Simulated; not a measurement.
Start of a relaxation of Be 3C with twin stacking, 10 layers (in a parent form that need not be the stable one):

```yaml
crystal:
  lattice:
    - [2.23241, 0.00000, 0.00000]
    - [-1.11620, 1.93332, 0.00000]
    - [0.00000, 0.00000, 18.22752]
  atoms:
    - { symbol: Be, position: [0.00000, 0.00000, 0.00000] }
    - { symbol: Be, position: [0.33333, 0.66667, 0.10000] }
    - { symbol: Be, position: [0.66667, 0.33333, 0.20000] }
    - { symbol: Be, position: [0.00000, 0.00000, 0.30000] }
    - { symbol: Be, position: [0.33333, 0.66667, 0.40000] }
    - { symbol: Be, position: [0.66667, 0.33333, 0.50000] }
    - { symbol: Be, position: [0.33333, 0.66667, 0.60000] }
    - { symbol: Be, position: [0.00000, 0.00000, 0.70000] }
    - { symbol: Be, position: [0.66667, 0.33333, 0.80000] }
    - { symbol: Be, position: [0.33333, 0.66667, 0.90000] }
```

Calculation: PBE (plane waves to 420 eV, PAW). Spin–orbit coupling is left out. Its k-point mesh 21×21×2, Fermi–Dirac width 0.05 eV.

Held fixed: cell quantities a, b, gamma; free forces relaxed under 0.01 eV/Å.

Problem. What does it relax into, and how much energy is released?

Solution. The energy falls by 0.012 eV, and the end has space group P6_3/mmc, which the start had and the run cannot lower.

```yaml
crystal:
  lattice:
    - [2.23241, 0.00000, 0.00000]
    - [-1.11620, 1.93332, 0.00000]
    - [0.00000, 0.00000, 18.08923]
  atoms:
    - { symbol: Be, position: [0.00000, 0.00000, 0.00000] }
    - { symbol: Be, position: [0.33333, 0.66667, 0.09882] }
    - { symbol: Be, position: [0.66667, 0.33333, 0.19955] }
    - { symbol: Be, position: [0.00000, 0.00000, 0.30045] }
    - { symbol: Be, position: [0.33333, 0.66667, 0.40118] }
    - { symbol: Be, position: [0.66667, 0.33333, 0.50000] }
    - { symbol: Be, position: [0.33333, 0.66667, 0.59882] }
    - { symbol: Be, position: [0.00000, 0.00000, 0.69955] }
    - { symbol: Be, position: [0.66667, 0.33333, 0.80045] }
    - { symbol: Be, position: [0.33333, 0.66667, 0.90118] }
```
